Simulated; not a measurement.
This concerns the energy of the free Al(111) sheet (cell A) over Al (fcc, Fm-3m). Reaction: 2 Al (fcc) → cell A. The sign is products less reactants. The value is per atom of the right-hand side.

Cell A: a sheet of composition Al2 laid out as a (111) plane of Al (fcc, Fm-3m), 2 atoms, hexagonal cell of 2.86 Å (7.1 Å²), symmetry P-3m1 within 0.02 Å, 2.4 Å thick under 16 Å of vacuum, in-plane vectors held at the crystal's; planes from bottom to top: Al × 2; all atoms within 0.5 Å of the crystal's sites, in a cell too small to show a reconstruction; a model cell; spin state with PBE: run without spin, k-point mesh 18×18×1.
```
CELL_PARAMETERS angstrom
      2.85711     0.00000     0.00000
      1.42856     2.47433     0.00000
      0.00000     0.00000    18.33282
ATOMIC_POSITIONS crystal
  Al 0.66667 0.66667 0.43457
  Al 0.00000 0.00000 0.56543
```

Reference: Al (fcc, Fm-3m), 1 atom in the cell, the relaxed perfect crystal repeated, atoms not moved again, k-point mesh 18×18×20 on the run's own vectors.

All numbers come from an electronic-structure code, plane waves with PAW, its PAW set soft_1, cutoff 420 eV, 500 eV for r2SCAN. The structures are at rest with PBE, within the held lattices; other levels are single points on them. Neutral cells; Fermi-Dirac smearing of at most 0.10 eV in the solids, energies taken to zero width. The lattices are those relaxed with PBE or held as stated, so at other levels the solids can be strained, which adds to the spread. A dispersion term (D3(BJ), or D4 for r2SCAN) was computed beside these levels and is taken off wherever the name lacks it. Space groups of crystals are read within 0.01 Å. Nuclei at rest; no vibrational terms. Cell A has symmetry P-3m1 within 0.02 Å and got no random move, so less symmetric positions, which may lie lower, weren't tried.

Task: Give the value at the level PBE.

Result: 356 meV/atom, for 2 Al (fcc) → cell A.

Task: What do the other levels give, and how wide is the spread?

Result: 
| Level | value (meV/atom) | less PBE |
|---|---|---|
| r2SCAN | 407 | 51 |

The levels shown span 51 meV/atom, from PBE (356) to r2SCAN (407).
